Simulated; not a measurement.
Base system: CsI in the CsCl type structure (space group Pm-3m, No. 221; a = 4.667 Å). Axes: x, y, z lie along the cube axes.

Method: PBE (PAW, no spin-orbit coupling).

Free-standing slabs (2 atom(s) a layer) normal to [110] with 15 Å of vacuum; in-plane cell held at bulk.

One change was made to it. Results:

The gap character comes out as direct at Γ; the band gap decreases by 0.41 eV, from 3.69 eV to 3.28 eV.

### Question
What was done to the base?
A) 6 layers
B) 3 layers
C) 5 layers
D) 1 layer

### Answer
B, 3 layers. For comparison, the band gap in the other runs: 5 layers gives 3.36 eV; 6 layers gives 3.37 eV; 1 layer gives 2.70 eV.

With I present, leaving out spin-orbit coupling can change the band edges. Whether these cells are dynamically stable was not tested. Labels are those of the standard path for the cell's own space group.
